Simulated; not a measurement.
Step 1 of the relaxation of Y on the Zr site + O vacancy in polar orthorhombic ZrO2, charge +1: positions (Å) and forces (eV/Å). The numbers are results of PBE, PAW (plane waves to 420 eV), not measurements. 2×2×2 shifted k-points, no spin polarisation. The relaxation began from host sites, with small random moves.

```
95
Lattice="10.6476 0.0000 0.0000 0.0000 10.1959 0.0000 0.0000 0.0000 10.2564" Properties=species:S:1:pos:R:3:forces:R:3 pbc="T T T"
Y      0.2030     1.3125     1.3435    0.6805    0.8328   -0.4126
Zr     2.4678     1.3860     3.9342    0.4651   -0.9586   -0.8876
Zr     2.8482     3.7677     1.2800   -0.5446   -0.7629    0.4710
Zr     5.1691     3.7402     3.8913   -1.0783    0.5448   -0.0314
O      0.7387     0.2778     3.1279    0.1139   -0.0824    1.7606
O      1.2315     2.7619     0.0939    0.1772    1.1801   -1.5883
O      1.4103     2.6901     2.6241   -0.5715    1.4983    1.3587
O      1.9672     0.3685     0.6231    1.1386   -0.9199   -0.8095
O      3.3834     4.7654     3.1394    0.1020   -0.0839    0.0828
O      3.8669     2.3799     0.0506    0.3787   -0.0131   -0.0997
O      4.1237     2.3761     2.6121    0.2854    0.1183    0.1794
O      4.6102     4.7687     0.5875    0.0463    0.0627   -0.1171
Zr     0.1546     1.3573     6.4550    1.2919   -1.1224    0.5463
Zr     2.4943     1.3625     9.0226   -0.2133    0.0881    0.4804
Zr     2.8239     3.7382     6.4501    0.2169    0.1864    0.3641
Zr     5.1549     3.7482     9.0174   -0.1901   -0.1591    0.0934
O      0.7179     0.3251     8.2816   -0.0526    0.3358   -0.2858
O      1.2564     2.7451     5.2034   -1.1547    0.2278   -0.4596
O      1.4606     2.7318     7.7418   -0.3725   -0.0453    0.0339
O      1.9421     0.3399     5.7152   -0.2365    0.2170    0.1141
O      3.3925     4.7660     8.2764   -0.0471    0.0586    0.0329
O      3.8737     2.3715     5.1865    0.2439    0.0125   -0.0161
O      4.1220     2.3679     7.7554    0.1494    0.0387   -0.2061
O      4.6010     4.7649     5.7037    0.1889    0.0055   -0.0858
Zr     0.1624     6.4503     1.3208    0.4106    0.9223    0.1613
Zr     2.5070     6.4508     3.8972    0.0840    0.1892    0.0703
Zr     2.8254     8.8331     1.3252   -0.2323    0.5766    0.1876
Zr     5.1581     8.8436     3.8854   -0.5444   -0.1294    0.1040
O      0.7141     5.4850     3.1700   -0.7252   -1.4721    0.5045
O      1.1960     7.8241     0.0608    0.0881   -0.1422   -0.0423
O      1.4559     7.8216     2.6281   -0.0008   -0.1096   -0.2722
O      1.9414     5.4326     0.5926   -0.2684    0.3948   -0.1097
O      3.3837     9.8559     3.1453    0.0867    0.2826    0.2744
O      3.8680     7.4788     0.0538    0.0501   -0.2209   -0.0569
O      4.1275     7.4733     2.6246    0.1072   -0.1835   -0.1337
O      4.5977     9.8655     0.5766    0.3712    0.2044    0.0446
Zr     0.1542     6.4519     6.4553    0.7276    1.0189    0.1402
Zr     2.4961     6.4513     9.0134    0.1167    0.1797    0.0405
Zr     2.8299     8.8362     6.4520   -0.1391    0.0458    0.0922
Zr     5.1614     8.8494     9.0185   -0.3692   -0.0282   -0.0277
O      0.7193     5.4259     8.2686   -0.3289   -0.3382    0.2110
O      1.2089     7.8173     5.1803   -0.1731   -0.0209    0.0918
O      1.4667     7.8220     7.7441   -0.1359   -0.1658    0.0100
O      1.9404     5.4207     5.7108   -0.1775    0.0449    0.0707
O      3.3783     9.8716     8.2752    0.1207   -0.1155   -0.0325
O      3.8695     7.4741     5.1908    0.1452   -0.1307   -0.0775
O      4.1273     7.4755     7.7511    0.0100   -0.0714   -0.0780
O      4.5953     9.8608     5.7079    0.3569    0.3138    0.0717
Zr     5.4950     1.3522     1.3317   -0.9243   -0.1639   -0.5361
Zr     7.7962     1.3907     3.9336   -2.2252   -3.0361    1.1664
Zr     8.2047     3.7231     1.3364   -2.7940    2.7836   -2.6460
Zr    10.4372     3.7437     3.9303    3.3655    2.7899    1.1049
O      6.0520     0.3338     3.1427    0.6168    0.5952    0.2739
O      6.5269     2.7337     0.0591    0.3192    0.0765   -0.0963
O      6.8093     2.7549     2.5749    1.4879   -0.6011    1.0119
O      7.2703     0.3671     0.6322    0.1047    0.1638   -0.3687
O      8.7278     4.8228     3.1491    1.0128   -3.0160   -0.5196
O      9.1510     2.3326     0.0793   -0.1124    1.0537    0.9200
O      9.8970     4.7449     0.6322    0.0126   -0.5056    0.0415
Zr     5.4891     1.3588     6.4654   -0.8781   -0.4512    0.3617
Zr     7.8670     1.3913     9.0040   -1.0480   -0.9737    0.0751
Zr     8.1521     3.7471     6.4649   -0.8479    0.7212    0.4722
Zr    10.4250     3.7482     9.0182    2.2006   -0.0592    0.4690
O      6.0416     0.3380     8.2716    0.3900    0.1794    0.0144
O      6.5276     2.7301     5.1914    0.7292   -0.1393   -0.3858
O      6.7785     2.7277     7.7401    0.4538    0.1453   -0.1594
O      7.2701     0.3252     5.7145   -0.0463    0.8737   -0.6769
O      8.7106     4.7731     8.2815   -0.0484   -0.4093   -0.2705
O      9.2412     2.3743     5.1543   -0.3789   -0.0185   -1.7231
O      9.4497     2.3717     7.7550   -0.4513    0.0376   -0.3277
O      9.9233     4.7614     5.7194   -0.0732   -0.7423   -0.6218
Zr     5.4950     6.4534     1.3259   -0.4155    0.3168    0.1315
Zr     7.8225     6.4529     3.8845   -0.6256    1.5913    0.4280
Zr     8.1212     8.8921     1.3138    0.9873   -0.7378   -0.1586
Zr    10.4784     8.8184     3.8383    0.8406   -0.2106    0.8538
O      6.0538     5.4272     3.1461    0.1728   -0.1001    0.0505
O      6.5353     7.8209     0.0528    0.0536    0.0171    0.0506
O      6.7858     7.8311     2.6165    0.0626   -0.0254    0.0356
O      7.2686     5.4346     0.5784    0.6027   -1.1186    0.4480
O      8.7149     9.8242     3.1923   -0.6548    2.0196   -0.1355
O      9.1920     7.4773     0.0605   -0.2312   -0.2265   -0.0361
O      9.4440     7.4615     2.6190   -0.2691   -0.2541   -0.2490
O      9.9780     9.8939     0.5883   -2.2241   -3.1979   -1.3296
Zr     5.4941     6.4577     6.4564   -0.4921    0.1248    0.0884
Zr     7.8155     6.4529     9.0165   -0.0060    0.8102    0.0626
Zr     8.1447     8.8443     6.4651    0.4821   -0.5950    0.0096
Zr    10.4836     8.8463     9.0290    0.0787    0.1096    0.4598
O      6.0447     5.4344     8.2841    0.1710   -0.0302   -0.0650
O      6.5344     7.8240     5.1889    0.0970   -0.0373   -0.1107
O      6.7773     7.8164     7.7505    0.1263    0.0662   -0.0712
O      7.2575     5.4259     5.7075    0.4616   -0.5176    0.1120
O      8.7100     9.8558     8.2759   -0.3274    0.4319    0.0554
O      9.1918     7.4698     5.1753   -0.1687   -0.1912    0.1387
O      9.4384     7.4647     7.7515   -0.0848   -0.1221   -0.1466
O      9.9316     9.8646     5.7195   -0.0996    0.2691    0.0354
```

The cell's energy here lies 3.80 eV above the relaxed end, reached after 7 steps.
